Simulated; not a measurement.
Predicting one run from its neighbours: the energy of slabs against their depth, the (110) slab of CuI (cut from a parent of space group no. 216; 8 atoms in the cell)

```yaml
crystal:
  lattice:
    - [6.08025, 0.00000, 0.00000]
    - [0.00000, 4.29939, 0.00000]
    - [0.00000, 0.00000, 20.44911]
  atoms:
    - { symbol: Cu, position: [0.00000, 0.25000, 0.44744] }
    - { symbol: Cu, position: [0.50000, 0.75000, 0.34231] }
    - { symbol: Cu, position: [0.00000, 0.25000, 0.65769] }
    - { symbol: Cu, position: [0.50000, 0.75000, 0.55256] }
    - { symbol: I, position: [0.25000, 0.25000, 0.34231] }
    - { symbol: I, position: [0.75000, 0.75000, 0.44744] }
    - { symbol: I, position: [0.25000, 0.25000, 0.55256] }
    - { symbol: I, position: [0.75000, 0.75000, 0.65769] }
```
(The smallest cell of the table.)

Method of the run: PBEsol, default PAW files made with PBE (plane waves).

Base settings: basis.ecutwfc = 420 eV; kpoints.mp_grid.grid = 2 3 1; hamiltonian.xc = pbesol; hamiltonian.pseudopotentials = {kind: paw} (the program's default PAW files); scf.occupations.method = fermi_dirac; scf.occupations.width = 0.05 eV.

The starting cell has typed, rounded lattice constants, without a prior relaxation at this level. The slab is cut from that crystal, and its faces are unrelaxed. Its lattice was rescaled by up to half a per cent. Spin polarisation is off, though cut faces can carry moments; a gap of a slab can lie between surface states. Forces in the cell shown exceed 1 eV/Å.

Deep slabs follow E = 2Aγ + N·e, so a straight line through E against N gives the surface energy without a separate bulk run; a round N·e is taken off to keep the numbers short. The area A is 26.141 Å².

| atoms N | E − N·(-7010.563 eV) (eV) |
|---|---|
| 8 | 0.9780 |
| 12 | ? |
| 16 | 0.5893 |
| 20 | 0.3918 |
| 24 | 0.1945 |
| 28 | -0.0027 |

Question: Fit the line to the 5 rows given and predict the withheld one.

Answer: Means: x̄ = 19.200, ȳ = 0.43018. Σ(x − x̄)(y − ȳ) = -11.62 and Σ(x − x̄)² = 236.8, so b = -0.04905 and a = ȳ − b·x̄ = 1.3719; γ = a/2A = 0.420 J/m² (unrelaxed) and e = -7010.6120 eV per atom. The largest residual of the fitted rows is 0.0022. At x = 12 the line gives 0.7833 eV. The run gave 0.7860 eV, a miss of 0.0027 eV. The table is a window of a longer ladder. The rows were chosen because the form fits them, the withheld one included, so this shows the method and is no test of the form.

Left out of this page: 1 run of the series outside the window shown, repeating another row's setting, or not comparable.

Keys are those of the program.
